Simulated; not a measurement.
Base system: TiC in the rock salt structure (space group Fm-3m, No. 225; a = 4.333 Å; relaxed with 0.1 eV smearing). Axes: x, y, z lie along the cube axes.

Perturbation: biaxial strain +1.06 %, plane normal [110], relaxed out of plane (Cartesian); in-plane vectors clamped, the third vector and the atoms free.

Levels (PAW): PBE (420 eV, no SOC); r2SCAN (500 eV, no spin-orbit coupling).

The geometry is relaxed with PBE.

```
Item            Result
------------  --------
PBE pressure  -3.7 GPa
```

Task: Predict the pressure from r2SCAN.

Result: The pressure falls by 1.07 GPa (-3.7 GPa → -4.7 GPa).

A biaxial case was relaxed in a doubled cell and then solved in the primitive one. Single points use the geometry relaxed with PBE. Their cutoffs differ, which shifts pressures a little. Stability against distortions was not tested. All final runs are without spin polarisation.
